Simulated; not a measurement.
cubic perovskite CsSnBr3, (001) cell, strained to CsPbBr3 (CsSnBr3 held in this type, which need not be the stable form; untilted and non-polar, as the cell's symmetry holds it, where a distortion can lie lower; held in plane at the lattice of CsPbBr3): strain +1.87 and +1.87 % in plane, -0.51 % along the normal after relaxing.

```
CELL_PARAMETERS angstrom
      6.00000     0.00000     0.00000
      0.00000     6.00000     0.00000
      0.00000     0.00000     5.85977
ATOMIC_POSITIONS crystal
  Cs 0.00000 0.00000 0.00000
  Br 0.50000 0.50000 0.00000
  Sn 0.50000 0.50000 0.50000
  Br 0.50000 0.00000 0.50000
  Br 0.00000 0.50000 0.50000
```

Methods: PBE (plane waves to 420 eV, PAW); PBE with spin-orbit coupling (plane waves to 420 eV, PAW); HSE06 (plane waves to 420 eV, PAW). Geometries and values that name no level are of the first. Values not marked SOC have no spin–orbit coupling. Its k-point mesh 5×5×6, Fermi–Dirac width 0.01 eV. HSE06 ran on meshes of its own (4×4×4); its edges and gaps are taken over the mesh and over extra points off it, mostly where PBE has its edges.

All levels ran on one geometry.

```
level     mesh  gap (eV)  valence edge over the mean potential (eV)  conduction edge (eV)
-------  -----  --------  -----------------------------------------  --------------------
PBE      5×5×6      0.74                                       1.00                  1.74
HSE06    4×4×4         ?                                          ?                     ?
PBE+SOC  5×5×6      0.42                                       1.03                  1.44
```

Problem. Complete the blanks.

Solution. 
- HSE06, gap (eV): 1.21
- HSE06, valence edge over the mean potential (eV): 0.70
- HSE06, conduction edge (eV): 1.91
